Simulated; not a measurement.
Pressure series in SiS2

Take SiS$_{2}$ (space group Ibam, No. 72; a = 6.366 Å, b = 11.127 Å, c = 5.593 Å; made of chains) as the base.

Cell and atoms are relaxed at each pressure.

Method: PBE/PAW, no SOC.

Computed cases, in order: 0 GPa (base); pressure 1.8 GPa; pressure 4.2 GPa; pressure 9 GPa; pressure 18 GPa; pressure 30 GPa; pressure 45 GPa; pressure 60 GPa.

Task: Between which two neighbouring cases does the band gap open or close?

Result: Between pressure 30 GPa (0.68 eV) and pressure 45 GPa (zero). The whole series: 0 GPa (base): 3.10 eV; pressure 1.8 GPa: 2.65 eV; pressure 4.2 GPa: 2.36 eV; pressure 9 GPa: 2.14 eV; pressure 18 GPa: 1.65 eV; pressure 30 GPa: 0.68 eV; pressure 45 GPa: zero; pressure 60 GPa: zero.

The mesh was chosen for an insulator and is coarse for the gapless case. From pressure 1.8 GPa on, the axis ratio c/a is already far from the base's, so the cell changes its shape as well as its volume. Load acts through the strain it causes; cell and atoms are relaxed under it. Between 45 and 60 GPa the chains collapse into a much denser structure of the same space group, in which silicon has more than four sulfur neighbours, so the last case is no longer the chain structure. Stability against distortions was not tested. Competing high-pressure phases were not computed. All final runs are without spin polarisation. No dispersion term is included, though the crystal is made of layers, chains or molecules, so its spacings can come out too wide. The zero or small gap of SiS2 under pressure 45 GPa can change with the level of theory.
